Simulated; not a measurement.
The parent structure is MgS in the rock salt structure (space group Fm-3m, No. 225; a = 5.1551 Å).

Method: PBE-D3(BJ)/PAW, scalar-relativistic without spin-orbit coupling.

One thing is altered: a free-standing slab of 1 layer (2 atoms, 2 a layer) is cut normal to the stacking axis, with 15 Å of vacuum and the in-plane cell relaxed.

Task: Estimate the effect on the gap character and excess energy per area of both faces.

Result: The gap character amounts to direct at M; the excess energy per area of both faces (slab less bulk energy over the cell's area: twice a surface energy) comes out as 1.56 J/m².

Slab and bulk use different k-meshes, which limits the precision of the excess energy. No phonon test of stability was made. The base started in Pnma and relaxed to Fm-3m at this level. k-point labels follow each cell's own Brillouin zone.
